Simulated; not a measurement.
MgO2H2 (P-3m1, No. 164), treated with LDA (PAW).

Settings: plane-wave cutoff 520 eV, 12×12×8 k mesh (along the axes of the cell as run), Fermi–Dirac smearing 0.01 eV, scalar-relativistic PAW data made under PBE.

On both sides of the equilibrium volume: at 7.241 Å³/atom the pressure is 1.51 GPa and the direct gap at Γ 4.797 eV; at 7.536 Å³/atom they are -1.27 GPa and 4.541 eV. The fitted bulk modulus is 68.8 GPa.

Question: Work out the volume deformation potential of this gap and its pressure coefficient, in two ways.

Answer: a_V = dE_g/d ln V = (4.541 − 4.797)/ln(7.536/7.241) = -6.41 eV. Since dP = −B d ln V, dE_g/dP = −a_V/B = 93 meV/GPa. Straight from the pressures: (4.797 − 4.541)/(1.51 − (-1.27)) = 92 meV/GPa. At this level and over this range the gap at Γ widens under pressure.

Note: the volume lies 9 % below that of the published cell; the bulk modulus comes from volumes at which shape and atoms were relaxed.
